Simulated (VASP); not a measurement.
**AlAs: energy against volume**

AlAs (zinc blende, F-43m, 22.395 Å³/atom and stress up to 0.01 GPa in the relaxed cell, cube axes along x, y and z) under an equal strain ε along all three axes. LDA in VASP (plane waves, PAW), 480 eV, 10×10×10 Γ-centred mesh, Gaussian smearing 0.05 eV; ions are relaxed, or left where forces stay under 0.02 eV/Å, within the symmetry of each cell.

Here V stands for volume and E for E less E0.

```csv
volume (Å³/atom),E less E0 (meV/atom),pressure (GPa)
20.4395,?,?
21.0782,20.50,5.23
21.4025,11.38,3.79
21.7300,5.00,2.44
22.0610,1.25,1.18
22.3952,0.00,0.01
22.7328,1.13,-1.09
23.0738,4.53,-2.11
23.4182,10.09,-3.07
23.7660,17.69,-3.95
```

Fit E of the 9 rows that show it with the third-order Birch-Murnaghan form, a cubic in V^(-2/3). With u = V^(-2/3) - 0.126, the rows have u = 0.005052, 0.003725, 0.002418, 0.001131, -0.000137, -0.001387, -0.002617, -0.003830, -0.005025. Least squares gives E = 0.020 + 238.1·u + 751343·u² + 804424·u³. Residuals (row less fit): -0.003, 0.006, 0.000, -0.002, -0.001, -0.003, 0.002, 0.006, -0.003; standard error 0.005 (degrees of freedom: 5). Its minimum lies at u = -0.000158, so V0 = (0.125842)^(-3/2) = 22.40. There d²E/du² = 1502000 and d³E/du³ = 4827000, so B0 = (4/9) × 22.40^(-7/3) × 1502000 × 0.160218 = 75.6 GPa (the last factor turns the table's units into GPa), and B0' = 4 + (2/3) × 0.125842 × (4827000)/1502000 = 4.3. B0' rests on the cubic coefficient alone and has a standard error well under 0.1 from these residuals.

Problem. Estimate the missing E (V = 20.4395); what did the run itself give?

Solution. u = 0.007768, so E = 0.020 + 238.1 × 0.007768 + 751343 × 0.007768² + 804424 × 0.007768³ = 47.584 meV/atom. The calculation gives 47.57 meV/atom, 0.014 meV/atom below the prediction (0.0 % of the range of E in the table). The row lies outside the fitted rows, so this is an extrapolation. The scatter of the fitted rows lies at the last printed digit.

Other structures, which can take over under pressure, weren't tried. The same form fitted to the pressure column gives B0' = 4.3; series where the two differ by over 0.4 aren't shown. Rows are the converged runs of the series near zero and its far end, less any whose ions stayed unrelaxed beside relaxed ones; series whose fitted rows scatter by over a few per cent of the range, as at a crossing or softening among them, aren't shown in this form.
